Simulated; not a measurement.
Cubic perovskite PbTiO3 (cubic high-temperature phase) was calculated with PBE-D3(BJ) (plane waves, PAW).

Run with plane-wave cutoff 520 eV, 8×8×8 k mesh, Fermi–Dirac smearing 0.01 eV, no spin polarisation, scalar-relativistic PAW data made under PBE.

Energies at three volumes about the minimum:

```json
[
 {"V (Å³/atom)": "11.991", "E − E_lowest (meV/atom)": "2.87"},
 {"V (Å³/atom)": "12.235", "E − E_lowest (meV/atom)": "0.00"},
 {"V (Å³/atom)": "12.480", "E − E_lowest (meV/atom)": "2.67"}
]
```

Question: Fit a parabola by hand: where is the minimum, what lattice constant follows, and what is the bulk modulus?

Answer: Slopes: (0.00 − 2.87)/(12.235 − 11.991) = -11.762 and (2.67 − 0.00)/(12.480 − 12.235) = 10.898 meV/Å³. Curvature E″ = 2 × (10.898 − (-11.762))/(12.480 − 11.991) = 92.679 meV/Å⁶. From the middle of the first interval, the slope vanishes at V0 = 12.1130 − (-11.762)/92.679 = 12.240 Å³/atom. B = V0 E″ = 12.240 × 92.679 meV/Å³ × 0.1602 GPa per meV/Å³ = 182 GPa. With 5 atoms in the cube, a = (5 × 12.240)^(1/3) = 3.941 Å. The full Birch–Murnaghan fit to all volumes gives V0 = 12.235 Å³/atom and B0 = 181 GPa.

Measured, for comparison: lattice constant a 3.93 Å (0 K, cubic phase extrapolated to 0 K; as tabulated in Bilc et al. (2008), arXiv:0805.0753).

Note: the relaxation could not lower the start's symmetry, so the cell can be a saddle point above a distorted one.
